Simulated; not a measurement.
Hypothetical rutile TaSe2, response to strain

Start from TaSe2 in the rutile structure (space group P4_2/mnm, No. 136; a = 6.367 Å, c = 3.486 Å; a hypothetical phase, not in the database extracts checked). Axes: x, y, z lie along a, b, c of the conventional cell.

Strains are applied to the cell and any free atomic positions relax; under biaxial strain the out-of-plane vector relaxes too; under stress the whole cell relaxes.

The values are results of plane-wave PAW DFT at the PBE level (unnamed code 420 eV), spin-orbit coupling left out, not measurements.

Notes on the quantities. energy relative to the base: free energy F.

```json
[
 {"case": "base", "energy relative to the base": "0 meV/atom", "volume per atom": "23.55 Å³"},
 {"case": "biaxial strain −2.00 %, plane normal [001], relaxed out of plane", "energy relative to the base": "–", "volume per atom": "23.04 Å³"},
 {"case": "isotropic strain −3.48 %", "energy relative to the base": "+84 meV/atom", "volume per atom": "21.18 Å³"},
 {"case": "isotropic strain +0.38 %", "energy relative to the base": "+0.8 meV/atom", "volume per atom": "23.82 Å³"},
 {"case": "isotropic strain +1.27 %", "energy relative to the base": "+9.0 meV/atom", "volume per atom": "24.46 Å³"},
 {"case": "uniaxial stress, 2 GPa tension along x", "energy relative to the base": "-9.5 meV/atom", "volume per atom": "22.73 Å³"},
 {"case": "uniaxial stress, 2 GPa compression along z", "energy relative to the base": "+2.4 meV/atom", "volume per atom": "23.36 Å³"},
 {"case": "uniaxial stress, 5 GPa tension along z", "energy relative to the base": "+21 meV/atom", "volume per atom": "24.11 Å³"}
]
```

Without a gap, meshes like the base's 8×8×13 leave anisotropic stresses uncertain by several tenths of a GPa, and small strain energies with them. Under tension along x the cell turns orthorhombic (Pnnm) and ends below the unloaded base in energy. The tetragonal base is thus not the lowest-energy structure, though it may still be a local minimum, and that row shows a change of structure, not an elastic response. Stability against other distortions was not tested. The final runs are not spin-polarised. TaSe2 has a high density of states at the Fermi level and may be magnetic at this level.
